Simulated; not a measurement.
## A short convergence ladder for Tl (Im-3m, 1 atom in the cell)

```
CELL_PARAMETERS angstrom
     -1.94622     1.94622     1.94622
      1.94622    -1.94622     1.94622
      1.94622     1.94622    -1.94622
ATOMIC_POSITIONS crystal
  Tl 0.00000 0.00000 0.00000
```

Base method: LDA (PW92), default PAW files made with PBE (plane waves).

Base settings: basis.ecutwfc = 30.9 Ry; kpoints.mp_grid.grid = 12 12 12; hamiltonian.xc = lda; hamiltonian.pseudopotentials = {kind: paw} (the program's default PAW files); scf.occupations.method = gaussian; scf.occupations.width = 0.0073 Ry.

The count of work is k-points × plane waves × bands × iterations; it is no time. 

**The size of a vacancy's supercell**

On Tl (Im-3m, 2 atoms in the cell), and larger cells.

Steps: 2 x 1 x 1 supercell, one Tl atom taken out, nothing relaxed; 2 x 2 x 1 supercell, one Tl atom taken out, nothing relaxed; and so on, with the mesh thinned in proportion.

Only quantities that move along the ladder and can be compared are tabulated.

```csv
atoms,unrelaxed vacancy energy (eV),count of work / last
2,0.640,0.12
4,0.778,0.17
8,0.724,0.18
12,0.729,1.2
27,0.743,1.0
```

Smallest size that holds the unrelaxed vacancy energy within 0.05 eV of the last step, with all finer ones: 4, at 0.17 of the last step's count of work; the step before is off by 0.10 eV.

On the base run: the starting cell comes from a database of computed structures (which also holds hypothetical and non-ambient phases and stackings), without a prior relaxation at this level. Its lattice was rescaled by up to half a per cent.

Left out of this page: 1 run of the series stopped by limits of time or memory.

Keys are those of the program.
